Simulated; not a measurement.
Defect: Ta-vacancy pair (Ta on one host Ru site, one Ru site vacant) in hcp Ru, neutral cell. The step: the Ta atom itself jumps into the vacancy (Ta-vacancy distance between ideal sites 2.72 Å throughout); the atom moves 2.59 Å along (-0.95, 0.00, 0.00) of the unit cell; the moving atom starts with neighbours 2 Ru at 2.68, 4 Ru at 2.71, Ru at 2.72, 2 Ru at 2.75, Ru at 2.77, Ru at 2.81 Å and ends with 2 Ru at 2.68, 4 Ru at 2.71, Ru at 2.72, 2 Ru at 2.75, Ru at 2.77, Ru at 2.81 Å. DFT values are from the program (plane-wave PAW, 420 eV unless said) in a cell of 36 host sites, spin-restricted, static, with no finite-size correction. Forms of the defect that were not tried may lie lower. For the PBE band: the saddle point's order was not checked, and it lies on a symmetry element of the cell, where a band can be held.

```json
[
 {"Level": "CHGNet universal potential (has no charge state), its own band", "Forward barrier (eV)": "0.34", "Cost of the band or of the saddle's single point": "-"},
 {"Level": "PBE, a 2×2×2 k-point mesh shifted by half a step along c, band relaxed", "Forward barrier (eV)": "1.69", "Cost of the band or of the saddle's single point": "very roughly 17 core-minutes"},
 {"Level": "PBE, a 4×4×4 k-point mesh shifted by half a step along c, same geometries", "Forward barrier (eV)": "1.62", "Cost of the band or of the saddle's single point": "around 5 core-minutes (rough)"},
 {"Level": "r2SCAN at 500 eV, a 2×2×2 k-point mesh shifted by half a step along c, same geometries", "Forward barrier (eV)": "?", "Cost of the band or of the saddle's single point": "very roughly 2.4 core-minutes"}
]
```

### Question
Some entries are withheld; supply them.

### Answer

- r2SCAN at 500 eV, a 2×2×2 k-point mesh shifted by half a step along c, same geometries, Forward barrier (eV): 1.75

The program is an electronic-structure code.
